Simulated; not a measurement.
A structure of (CdS)9/(CdSe)6 zinc blende (111) superlattice on InP (CdS and CdSe held in this type, which need not be the stable form) off equilibrium:

```yaml
crystal:
  lattice:
    - [4.21436, 0.00000, 0.00000]
    - [-2.10718, 3.64974, 0.00000]
    - [0.00000, 0.00000, 52.91069]
  atoms:
    - { symbol: Cd, position: [0.00000, 0.00000, 0.00000] }
    - { symbol: S, position: [0.00000, 0.00000, 0.04850] }
    - { symbol: Cd, position: [0.33333, 0.66667, 0.06466] }
    - { symbol: S, position: [0.33333, 0.66667, 0.11316] }
    - { symbol: Cd, position: [0.66667, 0.33333, 0.12933] }
    - { symbol: S, position: [0.66667, 0.33333, 0.17782] }
    - { symbol: Cd, position: [0.00000, 0.00000, 0.19399] }
    - { symbol: S, position: [0.00000, 0.00000, 0.24249] }
    - { symbol: Cd, position: [0.33333, 0.66667, 0.25865] }
    - { symbol: S, position: [0.33333, 0.66667, 0.30715] }
    - { symbol: Cd, position: [0.66667, 0.33333, 0.32332] }
    - { symbol: S, position: [0.66667, 0.33333, 0.37181] }
    - { symbol: Cd, position: [0.00000, 0.00000, 0.38798] }
    - { symbol: S, position: [0.00000, 0.00000, 0.43648] }
    - { symbol: Cd, position: [0.33333, 0.66667, 0.45264] }
    - { symbol: S, position: [0.33333, 0.66667, 0.50114] }
    - { symbol: Cd, position: [0.66667, 0.33333, 0.51731] }
    - { symbol: S, position: [0.66667, 0.33333, 0.56580] }
    - { symbol: Cd, position: [0.00000, 0.00000, 0.58197] }
    - { symbol: Se, position: [0.00000, 0.00000, 0.63422] }
    - { symbol: Cd, position: [0.33333, 0.66667, 0.65164] }
    - { symbol: Se, position: [0.33333, 0.66667, 0.70390] }
    - { symbol: Cd, position: [0.66667, 0.33333, 0.72131] }
    - { symbol: Se, position: [0.66667, 0.33333, 0.77357] }
    - { symbol: Cd, position: [0.00000, 0.00000, 0.79098] }
    - { symbol: Se, position: [0.00000, 0.00000, 0.84324] }
    - { symbol: Cd, position: [0.33333, 0.66667, 0.86066] }
    - { symbol: Se, position: [0.33333, 0.66667, 0.91291] }
    - { symbol: Cd, position: [0.66667, 0.33333, 0.93033] }
    - { symbol: Se, position: [0.66667, 0.33333, 0.98258] }
```

Method: PBE (plane waves to 420 eV, PAW). No spin–orbit coupling. Its k-point mesh 9×9×1, Fermi–Dirac width 0.01 eV.

### Question
What forces act on the atoms (eV/Å, in the order given), and what is the pressure?

### Answer
| atom | Fx | Fy | Fz |
|---|---|---|---|
| Cd1 | 0.000 | 0.000 | 0.258 |
| S2 | 0.000 | 0.000 | 0.133 |
| Cd3 | 0.000 | 0.000 | -0.102 |
| S4 | 0.000 | 0.000 | 0.110 |
| Cd5 | 0.000 | 0.000 | -0.109 |
| S6 | 0.000 | 0.000 | 0.109 |
| Cd7 | 0.000 | 0.000 | -0.110 |
| S8 | 0.000 | 0.000 | 0.110 |
| Cd9 | 0.000 | 0.000 | -0.110 |
| S10 | 0.000 | 0.000 | 0.111 |
| Cd11 | 0.000 | 0.000 | -0.111 |
| S12 | 0.000 | 0.000 | 0.112 |
| Cd13 | 0.000 | 0.000 | -0.114 |
| S14 | 0.000 | 0.000 | 0.115 |
| Cd15 | 0.000 | 0.000 | -0.118 |
| S16 | 0.000 | 0.000 | 0.119 |
| Cd17 | 0.000 | 0.000 | -0.127 |
| S18 | 0.000 | 0.000 | 0.165 |
| Cd19 | 0.000 | 0.000 | 0.172 |
| Se20 | 0.000 | 0.000 | -0.553 |
| Cd21 | 0.000 | 0.000 | 0.528 |
| Se22 | 0.000 | 0.000 | -0.533 |
| Cd23 | 0.000 | 0.000 | 0.530 |
| Se24 | 0.000 | 0.000 | -0.529 |
| Cd25 | 0.000 | 0.000 | 0.529 |
| Se26 | 0.000 | 0.000 | -0.529 |
| Cd27 | 0.000 | 0.000 | 0.530 |
| Se28 | 0.000 | 0.000 | -0.532 |
| Cd29 | 0.000 | 0.000 | 0.542 |
| Se30 | 0.000 | 0.000 | -0.597 |

Pressure: 0.82 GPa.
